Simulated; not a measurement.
## Several settings converged on a single layer of WSe2 in vacuum (P-6m2, 3 atoms in the cell)

```
WSe2
1.0
    3.30799     0.00000     0.00000
   -1.65399     2.86480     0.00000
    0.00000     0.00000    16.60817
W Se
1 2
Direct
  0.00000   0.00000   0.00000
  0.33333   0.66667   0.09979
  0.33333   0.66667   0.90021
```

Base method: LDA (PW92), default PAW files made with PBE (plane waves).

Base settings: basis.ecutwfc = 420 eV; kpoints.mp_grid.grid = 9 9 2; hamiltonian.xc = lda; hamiltonian.pseudopotentials = {kind: paw} (the program's default PAW files); scf.occupations.method = fixed.

The count of work is k-points × plane waves × bands × iterations; it is no time. 

**Zone-centre phonons against the cutoff**

In this ladder: phonons.method = dfpt; phonons.dielectric = true; phonons.rigid_motions = translations.

The mesh stays at the base's, so the ladder's end is converged at best in this setting alone.

Frequencies are those of the unrelaxed cell, without the LO-TO term of polar crystals.

Only quantities that move along the ladder and can be compared are tabulated.

ε∞ and Born charges come from denser meshes that the program picks itself. ε∞ is that of the whole cell, vacuum included, so it depends on the spacing between layers and is no value for bulk WSe2.

| basis.ecutwfc | highest zone-centre frequency (cm⁻¹) | lowest optical frequency (cm⁻¹) | largest Born charge by magnitude (W, whose charge is negative; mean of the diagonal) (e) | mean ε∞ |
|---|---|---|---|---|
| 210 eV | 312.1 | 176.5 | 0.831 | 4.806 |
| 295 eV | 301.0 | 170.2 | 0.877 | 4.837 |
| 420 eV | 301.6 | 170.7 | 0.887 | 4.838 |
| 505 eV | 301.6 | 170.7 | 0.886 | 4.838 |

Coarsest basis.ecutwfc that holds the mean ε∞ within 0.01 of the last step, with all finer ones: 295 eV; the step before is off by 0.032.

Coarsest basis.ecutwfc that holds the highest zone-centre frequency within 2 cm⁻¹ of the last step, with all finer ones: 295 eV; the step before is off by 10 cm⁻¹.

Coarsest basis.ecutwfc that holds the largest Born charge (mean of the diagonal) within 0.005 e of the last step, with all finer ones: 420 eV; the step before is off by 0.009 e.

**The size of the supercell around a displaced atom**

On WSe2 (P-6m2, 3 atoms in the cell), and larger cells.

In this ladder: scf.occupations.method = fermi_dirac; scf.occupations.width = 0.05 eV.

Steps: 1 x 1 x 1 supercell, one W atom moved by 0.02 angstrom along z; 2 x 1 x 1 supercell, one W atom moved by 0.02 angstrom along z; then a 2 x 2 x 2 supercell, which also holds a second layer across the vacuum, with the mesh thinned in proportion.

Only quantities that move along the ladder and can be compared are tabulated.

```csv
atoms,largest change of a force by the displacement (eV/Å),count of work / last
3,0.5682,0.057
6,0.5248,0.54
24,0.5030,1.0
```

Smallest size that holds the largest change of a force by the displacement within 0.005 eV/Å: not settled: the last two steps still differ by 0.022 eV/Å, over half the tolerance, so the ladder does not show it.

On the base run: the starting cell comes from a database of computed structures (which also holds hypothetical and non-ambient phases and stackings), without a prior relaxation at this level. Its lattice was rescaled by up to half a per cent.

Left out of this page: 1 run of the series outside the window shown, repeating another row's setting, or not comparable.

Keys are those of the program.
